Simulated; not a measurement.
A 64-atom cell of Si on the N site in zinc-blende GaN, charge −1, off equilibrium (a step of a relaxation). Calculation: PBE, PAW (plane waves to 420 eV). 2×2×2 shifted k-points, no spin polarisation. The relaxation began from host sites, with small random moves. Other starts of this defect can end lower.

```
64
Lattice="9.097 0.000 0.000 0.000 0.000 -9.097 0.000 9.097 0.000" Properties=species:S:1:pos:R:3 pbc="T T T"
Ga     0.001     0.032    -0.010
Ga    -0.131     2.140    -2.354
Ga     2.405     2.192     0.130
Ga     2.282     0.025    -2.268
Si     1.105     3.424    -1.127
N      1.132     1.119    -3.454
N      3.448     1.115    -1.124
N      3.455     3.423    -3.490
Ga    -0.116     4.695     0.127
Ga     0.007     6.795    -2.279
Ga     2.301     6.843     0.016
Ga     2.364     4.636    -2.403
N      1.130     7.964    -1.137
N      1.138     5.758    -3.450
N      3.439     5.751    -1.125
N      3.415     7.976    -3.421
Ga    -0.011    -0.018    -4.563
Ga    -0.031     2.260    -6.806
Ga     2.260     2.287    -4.580
Ga     2.279    -0.022    -6.810
N      1.137     3.409    -5.686
N      1.159     1.085    -7.929
N      3.419     1.135    -5.685
N      3.450     3.403    -7.934
Ga    -0.008     4.525    -4.524
Ga    -0.009     6.842    -6.801
Ga     2.284     6.840    -4.567
Ga     2.282     4.547    -6.851
N      1.139     7.967    -5.681
N      1.170     5.746    -7.902
N      3.412     5.693    -5.695
N      3.414     7.956    -7.963
Ga     4.566    -0.016     0.015
Ga     4.533     2.266    -2.306
Ga     6.798     2.292    -0.037
Ga     6.802    -0.027    -2.293
N      5.691     3.415    -1.147
N      5.680     1.142    -3.416
N      7.921     1.107    -1.155
N      7.926     3.442    -3.471
Ga     4.545     4.583     0.009
Ga     4.562     6.847    -2.290
Ga     6.800     6.844     0.014
Ga     6.797     4.568    -2.291
N      5.684     7.962    -1.139
N      5.691     5.694    -3.416
N      7.892     5.725    -1.141
N      7.949     7.957    -3.418
Ga     4.548     0.006    -4.557
Ga     4.575     2.257    -6.805
Ga     6.808     2.269    -4.572
Ga     6.817    -0.003    -6.824
N      5.682     3.410    -5.688
N      5.697     1.132    -7.960
N      7.962     1.137    -5.697
N      7.923     3.438    -7.898
Ga     4.568     4.563    -4.567
Ga     4.549     6.832    -6.815
Ga     6.824     6.822    -4.550
Ga     6.805     4.559    -6.803
N      5.681     7.964    -5.689
N      5.675     5.689    -7.959
N      7.949     5.697    -5.680
N      7.960     7.965    -7.960
```

Question: Which atoms (counted from 1) feel the largest forces, and how much energy is released by the end of this relaxation?

Answer: 
```tsv
atom	Fx	Fy	Fz	size (eV/Å)
N39	-1.00	-0.79	0.39	1.34
N24	0.96	0.36	0.84	1.33
N40	-0.83	-0.65	0.09	1.06
Ga2	0.08	0.39	-0.92	1.01
Ga18	0.64	0.34	-0.59	0.94
N7	0.62	-0.50	-0.16	0.81
```
Relaxation lowers the energy by 0.44 eV.
